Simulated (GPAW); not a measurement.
Input and output of a self-consistent single point for C (P-1, 2 atoms in the cell) (GPAW).

Level of theory: PBE, GPAW PAW datasets PBE (gpaw-data 1.0.1) (plane waves; GPAW).

```xyz
2
Lattice="2.1816 0.0000 0.0000 -1.0908 1.8893 0.0000 0.0000 0.0000 3.5421" Properties=species:S:1:pos:R:3 pbc="T T T"
C     -0.0208     1.2000     0.8651
C      1.1116     0.6893     2.6769
```

Reference input (self-consistent single point, DFT PBE, plane waves, GPAW PAW datasets PBE (gpaw-data 1.0.1)): mode = pw; ecut = 900 eV; xc = PBE; kpts = 10 10 6; mesh shift (steps) = 0 0 0; occupations.name = fermi-dirac; occupations.width = 0.1 eV; nbands = -10; symmetry.symmorphic = false; symmetry.tolerance = 0.0005; maxiter = 100. This run's input differs from it in these lines:

```diff
@@ -14,3 +14,3 @@
             xc='PBE',
-            kpts={'size': (10, 10, 6), 'gamma': True},
+            kpts={'size': (14, 14, 8), 'gamma': True},
             occupations=FermiDirac(0.1),
```

Output, abridged:

```
     iter     time        total  log10-change:
                         energy   eigst   dens
iter:   1 --:--:--    -9.484387
iter:   2 --:--:--    -9.485040   -2.81  -1.62
iter:   3 --:--:--    -9.483667c  -3.22  -1.65
iter:   4 --:--:--    -9.484277c  -4.28  -2.20
iter:   5 --:--:--    -9.484104c  -4.93  -2.43
iter:   6 --:--:--    -9.484149c  -6.04  -2.84
iter:   7 --:--:--    -9.484110c  -5.37  -2.93
iter:   8 --:--:--    -9.484109c  -6.65  -3.79
iter:   9 --:--:--    -9.484110c  -7.98c -4.10c
Converged after 9 iterations.

Dipole moment: (0.000000, -0.000000, -0.000000) |e|*Ang

Energy contributions relative to reference atoms: (reference = -2055.256231)

Kinetic:         +5.561840
Potential:       -5.368400
External:        +0.000000
XC:              -9.712387
Entropy (-ST):   -0.027968
Local:           +0.048821
SIC:             +0.000000
--------------------------
Free energy:     -9.498094
Extrapolated:    -9.484110

Showing only first 2 kpts
 Kpt  Band  Eigenvalues  Occupancy
  0     2      0.83349    2.00000
  0     3     15.27925    0.00000
  0     4     15.91004    0.00000
  0     5     16.93324    0.00000

  1     2      2.96474    2.00000
  1     3     15.35777    0.00000
  1     4     15.94968    0.00000
  1     5     16.89994    0.00000

Fermi level: 9.27264

No gap
No difference between direct/indirect transitions
Energy (eV): -9.48411

Forces in eV/Ang:
  0 C    -0.32203   -0.48465   -0.30234
  1 C     0.32203    0.48465    0.30234

Stress tensor:
     0.066785     0.004170     0.002047
     0.004170     0.053103     0.005517
     0.002047     0.005517     0.022501
Stress (GPa, Voigt): [10.7001  8.5081  3.6051  0.8839  0.3279  0.6681]
```

The run converged in 9 iterations. GPAW prints stress with tension positive. Against the reference run the free energy goes up by 14.8 meV/atom and the largest force goes from 0.715 to 0.656 eV/Å.

The stress depends on the k-mesh as well: its zz component goes from 5.6 GPa in the reference run to 3.6 GPa here, so these two meshes don't show it to be converged.

The starting cell was generated: these elements placed on a structure prototype, without a prior relaxation; it need not be a known phase or ordering of this composition. Its atoms were displaced at random from the sites of space group no. 194.

Cost on one core of a shared machine: roughly 3 min.
